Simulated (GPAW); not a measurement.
## A series of runs on SrInAu5 (I-4m2, 7 atoms in the cell)

```xyz
7
Lattice="-3.6397 3.6397 2.7484 3.6397 -3.6397 2.7484 3.6397 3.6397 -2.7484" Properties=species:S:1:pos:R:3 pbc="T T T"
Sr     0.0000     0.0000     0.0000
In     3.6397     0.0000     1.3742
Au     1.4093     1.4093     2.7484
Au     1.4093    -1.4093     2.7484
Au     2.2304     2.2304     0.0000
Au    -1.4093     1.4093     2.7484
Au     0.0000     3.6397     1.3742
```

Base run A: LDA (Perdew-Wang 92), GPAW PAW datasets LDA (gpaw-data 1.0.1) (GPAW), self-consistent single point.

Its settings: mode = pw; ecut = 550 eV; xc = LDA; kpts = 8 8 8; mesh shift (steps) = 0 0 0; occupations.name = fermi-dirac; occupations.width = 0.136 eV; nbands = -15; symmetry.symmorphic = false; symmetry.tolerance = 0.0005; maxiter = 100.

The starting cell comes from a database of computed structures (which also holds hypothetical and non-ambient phases and stackings), without a prior relaxation at this level. In the base run, with a pressure of about -6 GPa the cell is away from its equilibrium volume at this level.

ΔF is the free energy per atom less that of run A. 

Run A gave: pressure (GPa) -5.54; largest force (eV/Å) 0.006; iterations 22.

Runs:
- B: eigensolver = {name: davidson, niter: 1}
- C: eigensolver = {name: davidson, niter: 3}
- D: eigensolver = {name: davidson, niter: 5}
- E: eigensolver = rmm-diis
- F: eigensolver = {name: rmm-diis, niter: 5}
- G: eigensolver = cg
- H: eigensolver = {name: cg, niter: 2}

**Question.** Which runs reach the base run's state, and which is quickest in iterations?

**Answer.** Runs B, C, D, E, F, G, H reached the same state as A (within 1 meV/atom). The fewest iterations to that state were 15 (D); the most were 26.

| run | ΔF (meV/atom) | pressure (GPa) | largest force (eV/Å) | iterations |
|---|---|---|---|---|
| A | 0.00 | -5.54 | 0.006 | 22 |
| B | 0.00 | -5.52 | 0.005 | 26 |
| C | 0.00 | -5.46 | 0.003 | 16 |
| D | 0.00 | -5.53 | 0.006 | 15 |
| E | 0.00 | -5.50 | 0.009 | 23 |
| F | 0.00 | -5.51 | 0.004 | 22 |
| G | 0.00 | -5.52 | 0.005 | 25 |
| H | 0.00 | -5.52 | 0.004 | 25 |
